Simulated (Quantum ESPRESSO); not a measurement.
# Worked example: self-consistent single point of Mg₁₆Al₁₃ (I-43m, 29 atoms in the cell) in Quantum ESPRESSO

Level of theory: PBEsol, SSSP 1.1.2 efficiency (PBE) pseudopotentials (plane waves; Quantum ESPRESSO).

Input:

```fortran
&control
  calculation = 'scf'
  prefix = 'pwscf'
  outdir = './tmp'
  pseudo_dir = './'
  tprnfor = .true.
  tstress = .true.
/
&system
  ibrav = 0
  nat = 29
  ntyp = 2
  ecutwfc = 35
  ecutrho = 280
  occupations = 'smearing'
  smearing = 'methfessel-paxton'
  degauss = 0.0073499
  input_dft = 'pbesol'
/
&electrons
  conv_thr = 1e-8
  mixing_beta = 0.7
/
ATOMIC_SPECIES
Mg    24.3050  Mg.pbe-n-kjpaw_psl.0.3.0.UPF
Al    26.9815  Al.pbe-n-kjpaw_psl.1.0.0.UPF
ATOMIC_POSITIONS crystal
Mg    0.316300000    0.000000000    0.602560000
Mg    0.000000000    0.602560000    0.316300000
Mg    0.397440000    0.713740000    0.397440000
Mg    0.286260000    0.683700000    0.683700000
Mg    0.683700000    0.286260000    0.683700000
Mg    0.000000000    0.316300000    0.602560000
Mg    0.602560000    0.000000000    0.316300000
Mg    0.713740000    0.397440000    0.397440000
Mg    0.602560000    0.316300000    0.000000000
Mg    0.397440000    0.397440000    0.713740000
Mg    0.683700000    0.683700000    0.286260000
Mg    0.316300000    0.602560000    0.000000000
Mg    0.655460000    0.655460000    0.655460000
Mg    0.344540000    0.000000000    0.000000000
Mg    0.000000000    0.000000000    0.344540000
Mg    0.000000000    0.344540000    0.000000000
Al    0.000000000    0.000000000    0.000000000
Al    0.184780000    0.184780000    0.817600000
Al    0.815220000    0.632820000    0.000000000
Al    0.367180000    0.367180000    0.182400000
Al    0.632820000    0.815220000    0.000000000
Al    0.817600000    0.184780000    0.184780000
Al    0.000000000    0.815220000    0.632820000
Al    0.182400000    0.367180000    0.367180000
Al    0.000000000    0.632820000    0.815220000
Al    0.184780000    0.817600000    0.184780000
Al    0.632820000    0.000000000    0.815220000
Al    0.367180000    0.182400000    0.367180000
Al    0.815220000    0.000000000    0.632820000
K_POINTS automatic
3 3 3  0 0 0
CELL_PARAMETERS angstrom
  -5.303016000     5.303016000     5.303016000
   5.303016000    -5.303016000     5.303016000
   5.303016000     5.303016000    -5.303016000
```

The program printed (abridged):

```
     file Mg.pbe-n-kjpaw_psl.0.3.0.UPF: wavefunction(s)  3S renormalized
     file Al.pbe-n-kjpaw_psl.1.0.0.UPF: wavefunction(s)  3S 3P renormalized

     Message from routine setup:
     using ibrav=0 with symmetry is DISCOURAGED, use correct ibrav instead
     G-vector sticks info
     --------------------
     sticks:   dense  smooth     PW     G-vecs:    dense   smooth      PW
     Sum        6335    3165    857               318577   112701   15947

     bravais-lattice index     =            0
     lattice parameter (alat)  =      17.3573  a.u.
     unit-cell volume          =    4025.5517 (a.u.)^3
     number of atoms/cell      =           29
     number of atomic types    =            2
     number of electrons       =        71.00
     number of Kohn-Sham states=           43
     kinetic-energy cutoff     =      35.0000  Ry
     charge density cutoff     =     280.0000  Ry
     scf convergence threshold =      1.0E-08
     mixing beta               =       0.7000
     number of iterations used =            8  plain     mixing
     Exchange-correlation= PBESOL
                           (   1   4  10   8   0   0   0)

     crystal axes: (cart. coord. in units of alat)
               a(1) = (  -0.577350   0.577350   0.577350 )
               a(2) = (   0.577350  -0.577350   0.577350 )
               a(3) = (   0.577350   0.577350  -0.577350 )

     reciprocal axes: (cart. coord. in units 2 pi/alat)
               b(1) = (  0.000000  0.866025  0.866025 )
               b(2) = (  0.866025  0.000000  0.866025 )
               b(3) = (  0.866025  0.866025  0.000000 )

     ./Mg.pbe-n-kjpaw_psl.0.3.0.UPF
     Pseudo is Projector augmented-wave + core cor, Zval =  2.0
     Shape of augmentation charge: PSQ
     Using radial grid of 1129 points,  4 beta functions with:
     Q(r) pseudized with 0 coefficients

     ./Al.pbe-n-kjpaw_psl.1.0.0.UPF
     Pseudo is Projector augmented-wave + core cor, Zval =  3.0
     Shape of augmentation charge: PSQ
     Using radial grid of 1135 points,  6 beta functions with:
     Q(r) pseudized with 0 coefficients

     atomic species   valence    mass     pseudopotential
     Mg                2.00    24.30500     Mg( 1.00)
     Al                3.00    26.98150     Al( 1.00)

     24 Sym. Ops. (no inversion) found

   Cartesian axes

     site n.     atom                  positions (alat units)
         1        Mg     tau(   1) = (   0.1652723   0.5305041  -0.1652723  )
         2        Mg     tau(   2) = (   0.5305041  -0.1652723   0.1652723  )
         3        Mg     tau(   3) = (   0.4120780   0.0468462   0.4120780  )
         4        Mg     tau(   4) = (   0.6241965   0.1652723   0.1652723  )
         5        Mg     tau(   5) = (   0.1652723   0.6241965   0.1652723  )
         6        Mg     tau(   6) = (   0.5305041   0.1652723  -0.1652723  )
   [... 18 lines left out ...]
        25        Al     tau(  25) = (   0.8360263   0.1053087  -0.1053087  )
        26        Al     tau(  26) = (   0.4720416  -0.2586760   0.4720416  )
        27        Al     tau(  27) = (   0.1053087   0.8360263  -0.1053087  )
        28        Al     tau(  28) = (   0.1053087   0.3186743   0.1053087  )
        29        Al     tau(  29) = (  -0.1053087   0.8360263   0.1053087  )

     number of k points=     4  Methfessel-Paxton smearing, width (Ry)=  0.0073
                       cart. coord. in units 2pi/alat
        k(    1) = (   0.0000000   0.0000000   0.0000000), wk =   0.0740741
        k(    2) = (   0.2886751   0.2886751   0.0000000), wk =   0.8888889
        k(    3) = (   0.5773503   0.2886751   0.2886751), wk =   0.5925926
        k(    4) = (  -0.0000000  -0.0000000   0.5773503), wk =   0.4444444

     Dense  grid:   318577 G-vectors     FFT dimensions: (  96,  96,  96)

     Smooth grid:   112701 G-vectors     FFT dimensions: (  72,  72,  72)

     Initial potential from superposition of free atoms

     starting charge      70.9554, renormalised to      71.0000

     Self-consistent Calculation

     iteration #  1     ecut=    35.00 Ry     beta= 0.70
     Davidson diagonalization with overlap
     ethr =  1.00E-02,  avg # of iterations =  2.0

     Threshold (ethr) on eigenvalues was too large:
     Diagonalizing with lowered threshold

     Davidson diagonalization with overlap
     ethr =  7.10E-04,  avg # of iterations =  2.5

     total energy              =   -1024.99400262 Ry
     estimated scf accuracy    <       0.52064157 Ry

     iteration #  2     ecut=    35.00 Ry     beta= 0.70
     Davidson diagonalization with overlap
     ethr =  7.33E-04,  avg # of iterations =  3.8

     total energy              =   -1024.92000883 Ry
     estimated scf accuracy    <       1.39875857 Ry

     iteration #  3     ecut=    35.00 Ry     beta= 0.70
     Davidson diagonalization with overlap
     ethr =  7.33E-04,  avg # of iterations =  3.2

     total energy              =   -1025.18439807 Ry
     estimated scf accuracy    <       0.06490124 Ry

   [... 5 blocks of this kind left out ...]

     iteration #  9     ecut=    35.00 Ry     beta= 0.70
     Davidson diagonalization with overlap
     ethr =  7.62E-10,  avg # of iterations =  8.5

     total energy              =   -1025.20426116 Ry
     estimated scf accuracy    <       0.00000048 Ry

     iteration # 10     ecut=    35.00 Ry     beta= 0.70
     Davidson diagonalization with overlap
     ethr =  6.81E-10,  avg # of iterations =  2.0

     End of self-consistent calculation

          k = 0.0000 0.0000 0.0000 ( 14171 PWs)   bands (ev):

    -3.9521  -2.2028  -2.2028  -2.2028  -1.1868  -1.0900  -1.0900  -0.7945
    -0.7945  -0.7945  -0.5025  -0.5025  -0.5025   1.4974   1.4974   1.4974
     1.5605   1.5605   1.6756   3.2538   3.2538   3.2538   3.5730   3.8040
     3.8040   3.8040   3.8118   3.8118   3.8118   4.0874   4.0874   4.0874
     4.1070   4.1070   4.1936   4.1936   4.1936   4.3958   4.6909   4.6909
     5.3718   5.3718   5.3718

          k = 0.2887 0.2887 0.0000 ( 14047 PWs)   bands (ev):

    -3.7334  -2.8076  -2.3774  -2.2794  -1.5632  -1.2722  -0.9049  -0.8530
    -0.4600  -0.1682  -0.1181   0.2827   0.4443   0.7820   0.9559   1.3583
     1.6970   1.8654   1.8725   2.1128   2.2333   2.6196   2.7570   3.0454
     3.0886   3.3728   3.6314   3.6573   3.7455   3.9511   4.1244   4.2373
     4.2771   4.3441   4.8537   5.0742   5.1429   5.3580   5.3957   5.4114
     5.5572   5.8500   6.0656

   [... 2 blocks of this kind left out ...]

     the Fermi energy is     5.0514 ev

!    total energy              =   -1025.20426130 Ry
     estimated scf accuracy    <          7.5E-09 Ry
     smearing contrib. (-TS)   =      -0.00123958 Ry
     internal energy E=F+TS    =   -1025.20302171 Ry

     The total energy is F=E-TS. E is the sum of the following terms:
     one-electron contribution =      52.02389418 Ry
     hartree contribution      =       3.47829661 Ry
     xc contribution           =     -58.18025951 Ry
     ewald contribution        =     -96.79062304 Ry
     one-center paw contrib.   =    -925.73432995 Ry

     convergence has been achieved in  10 iterations

     Forces acting on atoms (cartesian axes, Ry/au):

     atom    1 type  1   force =    -0.00034722   -0.00074125    0.00034722
     atom    2 type  1   force =    -0.00074125    0.00034722   -0.00034722
     atom    3 type  1   force =     0.00034722    0.00074125    0.00034722
     atom    4 type  1   force =     0.00074125   -0.00034722   -0.00034722
     atom    5 type  1   force =    -0.00034722    0.00074125   -0.00034722
     atom    6 type  1   force =    -0.00074125   -0.00034722    0.00034722
   [... 18 lines left out ...]
     atom   25 type  2   force =     0.00135542   -0.00198002    0.00198002
     atom   26 type  2   force =     0.00198002   -0.00135542    0.00198002
     atom   27 type  2   force =    -0.00198002    0.00135542    0.00198002
     atom   28 type  2   force =    -0.00198002   -0.00135542   -0.00198002
     atom   29 type  2   force =     0.00198002    0.00135542   -0.00198002

     Total force =     0.015008     Total SCF correction =     0.000091

          total   stress  (Ry/bohr**3)                   (kbar)     P=      -22.83
  -0.00015521   0.00000000   0.00000000          -22.83        0.00        0.00
   0.00000000  -0.00015521   0.00000000            0.00      -22.83        0.00
   0.00000000   0.00000000  -0.00015521            0.00        0.00      -22.83

   JOB DONE.
```

The run converged in 10 iterations.

The starting cell comes from a database of computed structures (which also holds hypothetical and non-ambient phases and stackings), without a prior relaxation at this level. Its lattice was rescaled by a random factor within 2.5 % of one.

Cost on one core of a shared machine: roughly 5 min.
